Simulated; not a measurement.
Base system: BaS in the rock salt structure (space group Fm-3m, No. 225).

```
BaS
1.0
    0.00000     3.16573     3.16573
    3.16573     0.00000     3.16573
    3.16573     3.16573     0.00000
Ba S
1 1
Cartesian
  0.00000   0.00000   0.00000
  3.16573   3.16573   3.16573
```

Cartesian axes are those of the cell as printed.

The values are results of PBEsol/PAW, spin-orbit coupling left out, not measurements.

Perturbation: an isotropic linear strain of +3.00 %; the atoms relax in the strained cell.

Predict the stress tensor and what it implies for the stiffness.

Stress of the strained cell less that of the base (GPa, compression positive):
```
  -3.38    0.00    0.00
   0.00   -3.38    0.00
   0.00    0.00   -3.38
```

Then B = −ΔP/(ΔV/V₀) with ΔV/V₀ = 0.0927 gives secant stiffness values (nonlinear terms included at this strain): B ≈ 36 GPa.

As a check, the harmonic strain energy −½ V₀ Δσ:ε is 30 meV/atom; the computed energy rise is 34 meV/atom.

Stability against distortions was not tested.
